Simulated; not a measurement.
**Response to strain in TlBiS2**

Take TlBiS2 (space group R-3m, No. 166; a = 4.085 Å, c = 21.696 Å (hexagonal axes)) as the base. Axes: x lies along a and z along c of the hexagonal cell.

Strains are applied to the cell and any free atomic positions relax.

Computed with PBEsol, no spin-orbit coupling.

Notes on the quantities. energy relative to the base: free energy F; pressure: mean of the normal stresses, compression positive.

```json
[
 {"case": "base", "energy relative to the base": "0 meV/atom", "band gap": "0.15 eV", "pressure": "0.0 GPa"},
 {"case": "uniaxial strain ε_zz = −2.40 %", "energy relative to the base": "+3.1 meV/atom", "band gap": "zero", "pressure": "1.1 GPa"},
 {"case": "uniaxial strain ε_zz = −1.80 %", "energy relative to the base": "+1.7 meV/atom", "band gap": "zero", "pressure": "0.8 GPa"},
 {"case": "uniaxial strain ε_zz = −1.20 %", "energy relative to the base": "+0.8 meV/atom", "band gap": "0.06 eV", "pressure": "0.55 GPa"},
 {"case": "uniaxial strain ε_zz = −0.60 %", "energy relative to the base": "+0.2 meV/atom", "band gap": "0.11 eV", "pressure": "0.27 GPa"}
]
```

Spin-orbit coupling, missing from the scalar runs, can matter with Bi and Tl. No phonon test of stability was made. All final runs are without spin polarisation. Gaps under 0.05 eV, about the width of the smearing, are given as zero. The zero or small gap of TlBiS2 can change with the level of theory.
